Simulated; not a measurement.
For L1₂ (Cu3Au-type) Pt3Co, PBE-D3(BJ) (PAW) gives:

* **lattice parameter a**: 3.843 Å
* **bulk modulus**: 253 GPa

Task: What does LC-ωPBE (plane waves, PAW) give for the same quantities?

Result: 
- lattice constant a: 3.856 Å (rises by 0.3 %)
- bulk modulus: 269 GPa (goes up by 6.3 %)

Changes are worked out from the printed values. LC-ωPBE has full exact exchange at long range, unscreened, which is ill suited to metals such as this one. Its k-mesh was 8×8×8, against 14×14×14 for PBE-D3(BJ), so part of the small change in a may come from the mesh.

Unless a cell is named, each level is at its own relaxed cell (PBE-D3(BJ) 14.19, LC-ωPBE 14.34 Å³/atom).

Levels without +SOC leave out spin–orbit coupling, which shifts energies and cells of such heavy elements.

Spin-polarised runs: PBE-D3(BJ) (parallel moments), LC-ωPBE (parallel moments).

The program's density-functional and Hartree–Fock values are scalar-relativistic unless marked +SOC, with PAW data made under PBE.
